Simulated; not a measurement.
Response to strain in Cu

The parent structure is Cu in the fcc (Cu type) structure (space group Fm-3m, No. 225; relaxed with 0.1 eV smearing).

```cif
data_Cu
_chemical_formula_sum 'Cu1'
_space_group_name_H-M_alt 'P 1'
_space_group_IT_number 1
_cell_length_a 2.48786
_cell_length_b 2.48786
_cell_length_c 2.48786
_cell_angle_alpha 60.000
_cell_angle_beta 60.000
_cell_angle_gamma 60.000
loop_
_space_group_symop_operation_xyz
  'x, y, z'
loop_
_atom_site_label
_atom_site_type_symbol
_atom_site_fract_x
_atom_site_fract_y
_atom_site_fract_z
_atom_site_occupancy
Cu1 Cu 0.00000 0.00000 0.00000 1
```

Strains are applied to the cell and any free atomic positions relax.

All numbers come from LDA (PAW, no SOC).

Candidates:
(a) isotropic strain −3.00 %
(b) isotropic strain −0.50 %
(c) isotropic strain −1.50 %

Notes on the quantities. energy relative to the base: free energy F.

Task: Order them by energy relative to the base, highest first.

Result: (a) isotropic strain −3.00 % (+59 meV/atom), (c) isotropic strain −1.50 % (+14 meV/atom), (b) isotropic strain −0.50 % (+1.5 meV/atom)

No phonon test of stability was made. The final runs are not spin-polarised.
